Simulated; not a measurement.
The parent structure is Mg$_{2}$Sn (space group Fm-3m, No. 225; relaxed with 0.1 eV smearing).

Space group Fm-3m (No. 225); a = b = c = 6.8176 Å, α = β = γ = 90.00°

```json
[
 {"atom": "Mg", "site": "8c", "symmetry": "-43m", "x": "0.2500", "y": "0.2500", "z": "0.2500"},
 {"atom": "Sn", "site": "4a", "symmetry": "m-3m", "x": "0.0000", "y": "0.0000", "z": "0.0000"}
]
```
(The calculation used a cell of 3 atoms; values per cell refer to that cell.)

Method: DFT with PBE, PAW potentials and a 420 eV plane-wave cutoff, no spin-orbit coupling.

For the base:

The pressure is 0.0 GPa. The band gap is zero.

It is then changed as follows: every lattice vector is stretched by 2.50 %; the atoms relax in the strained cell.

Question: What does the calculation give for the pressure, energy relative to the base and band gap after the change?

Answer: The pressure goes from zero to -2.5 GPa; the energy increases by 17 meV/atom; the band gap stays zero.

No phonon test of stability was made.
